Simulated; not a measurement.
Start of a relaxation of (Ru,Ir) alloy cell Ir9Ru (hexagonal close-packed start), prepared with a machine-learned potential:

```xyz
20
Lattice="0.0011 -4.7795 4.3915 2.7599 4.7806 4.3935 -5.5180 0.0010 4.3913" Properties=species:S:1:pos:R:3 pbc="T T T"
Ir     1.3771    -0.7957     5.4862
Ir    -1.3842    -0.7983     5.4823
Ir    -2.7512     1.5938     5.4982
Ir    -2.7655     1.5975     9.8822
Ir    -0.0060    -3.1902     5.4818
Ir     0.0037     1.5975     5.4956
Ir    -2.7524    -3.1771     5.4803
Ir    -1.3701    -0.7967     9.8941
Ir    -4.1323    -0.8031     5.4758
Ru     1.3724     3.9831     5.5137
Ir    -2.7639     3.1955     7.7001
Ir     0.0070    -1.5897     7.6939
Ir    -1.3711     0.8022     7.6944
Ir    -4.1297    -3.9845     7.6853
Ir    -4.1450     0.7987     7.6777
Ir     1.3752     0.7891     7.6959
Ir    -1.3819     0.7940     3.2891
Ru     0.0092     3.1890     7.6644
Ir    -2.7543    -1.5923     7.6900
Ir    -0.0070    -1.5913     3.2821
```

These are PBE (plane waves to 420 eV, PAW) values and carry that method's errors. Spin–orbit coupling is left out; the runs are not spin-polarised. Its k-point mesh 6×5×5, Fermi–Dirac width 0.05 eV.

Held fixed: nothing of the cell; free forces relaxed under 0.03 eV/Å.

What does it relax into, and how much energy is released?

The energy falls by 0.054 eV, and the end has space group P-1.

```xyz
20
Lattice="-0.0007 -4.7571 4.4315 2.7481 4.7577 4.4316 -5.4940 -0.0009 4.4313" Properties=species:S:1:pos:R:3 pbc="T T T"
Ir     1.3722    -0.7849     5.5415
Ir    -1.3740    -0.8003     5.5257
Ir    -2.7463     1.5846     5.5393
Ir    -2.7502     1.5954     9.9729
Ir    -0.0056    -3.1773     5.5389
Ir     0.0054     1.5979     5.5505
Ir    -2.7452    -3.1781     5.5277
Ir    -1.3607    -0.7985     9.9834
Ir    -4.1279    -0.7927     5.5305
Ru     1.3709     3.9637     5.5474
Ir    -2.7390     3.1703     7.7638
Ir     0.0005    -1.5784     7.7688
Ir    -1.3679     0.7986     7.7555
Ir    -4.1174    -3.9749     7.7528
Ir    -4.1205     0.7930     7.7550
Ir     1.3717     0.7995     7.7667
Ir    -1.3782     0.7806     3.3125
Ru     0.0043     3.1724     7.7472
Ir    -2.7457    -1.5937     7.7529
Ir    -0.0128    -1.5801     3.3110
```
